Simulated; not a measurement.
Base system: BaTiO3 (space group R3m, No. 160; a = 5.635 Å, c = 6.926 Å (hexagonal axes)).

Levels (PAW, earlier PAW set): PBEsol (420 eV, spin-orbit coupling left out); HSE06 (420 eV, scalar-relativistic without spin-orbit coupling).

The geometry is relaxed with PBEsol.

| Quantity | Result |
|---|---|
| PBEsol lowest conduction level above the VBM at special points | Γ 2.32 eV; L 2.48 eV; S₀ 3.90 eV |

Q: Predict the lowest conduction level above the VBM at special points from HSE06.

A: The lowest conduction level above the VBM at special points goes from Γ 2.32 eV; L 2.48 eV; S₀ 3.90 eV to Γ 3.81 eV; L 3.99 eV; S₀ 5.54 eV.

Single points use the geometry relaxed with PBEsol. HSE06 gaps are upper bounds (no full band path). The levels and masses belong to the bands next to the band gap. No phonon test of stability was made. All final runs are without spin polarisation. This is not the structure that BaTiO3 has at room temperature and ambient pressure.
